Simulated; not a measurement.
**Defect calculation: Ta vacancy in TaAs (I4_1md)**

The numbers are results of PBE, PAW (plane waves to 420 eV), not measurements. Set-up: 72-site cell; 4×4×3 shifted k-points; start: the Ta site; no spin–orbit coupling; energies good to tenths of an eV; the relaxation kept the symmetry of the starting site; flagged in the runs: a host that isn't quite at rest in this cell.

Neighbours after relaxation, in Å: of the emptied site: As 2.52, As 2.52, As 2.56, As 2.56, As 2.56, As 2.56.

Formation energies E_f are those of the neutral cell. Chemical conditions: As-rich (Δμ(Ta) = -1.09 eV; only phases computed here count, gases as isolated molecules at 0 K); Ta-rich (Δμ(Ta) = 0.00 eV; only phases computed here count, gases as isolated molecules at 0 K). Reference phases: Ta: bcc Ta.

| charge | moment (μB) | largest move off a lattice site (Å) | E_f, As-rich (eV) | E_f, Ta-rich (eV) |
|---|---|---|---|---|
| 0 | not spin-polarised | 0.11 | 1.81 | 2.91 |

Flagged in the runs: a host that isn't quite at rest in this cell.

All states together cost around 50 core-minutes (rough).
